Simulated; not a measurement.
The parent structure is Pt in the fcc (Cu type) structure (space group Fm-3m, No. 225; a = 3.972 Å; relaxed with 0.1 eV smearing). Axes: x, y, z lie along the cube axes.

(Cell as relaxed with PBE.)

Levels (PAW, earlier PAW set): PBE (420 eV, without spin-orbit coupling); r2SCAN (500 eV, scalar-relativistic without spin-orbit coupling).

Each level relaxes its own structure.

| base | PBE | r2SCAN |
|---|---|---|
| volume per atom | 15.66 Å³ | 15.31 Å³ |
| lattice parameter a | 3.972 Å | 3.942 Å |
| band gap | zero | zero |

Now apply this change: a pure shear with ε_xz = ε_zx = -0.0191; the atoms relax in the strained cell.

| quantity | PBE | r2SCAN |
|---|---|---|
| pressure (mean of the normal stresses, compression positive) | 0.4 GPa | ___ |
| shortest interatomic distance | 2.755 Å | ___ |

### Question
What does r2SCAN give?

### Answer

- pressure (mean of the normal stresses, compression positive), r2SCAN: 0.4 GPa
- shortest interatomic distance, r2SCAN: 2.734 Å

PBE's shortest interatomic distance lies 0.021 Å above r2SCAN's (0.8 %); the two agree on the pressure. Neither level is exact; r2SCAN is the comparison here, not a measurement.

Stability against distortions was not tested. The final runs are not spin-polarised.
